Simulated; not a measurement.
# What isotropic strain −5.70 % does to TiFe

Start from TiFe in the CsCl type structure (space group Pm-3m, No. 221; a = 2.9164 Å; not spin-polarised; relaxed with 0.1 eV smearing).

One thing is altered: the cell is scaled by 0.9430 in all directions; the atoms relax in the strained cell.

Method: PBEsol, no SOC. k-mesh 20×20×20 (Γ-centred); smearing 0.1 eV (Fermi–Dirac).

- Volume per atom: 10.40 Å³ (base 12.40 Å³)
- Space group: Pm-3m (No. 221) (base Pm-3m (No. 221))
- Shortest interatomic distance: 2.382 Å (base 2.526 Å)
- Energy relative to the base (free energy F): +0.284 eV/atom
- Band gap: zero (base zero)

Stability against distortions was not tested. Seeded moments were not kept for the base. All final runs are without spin polarisation.
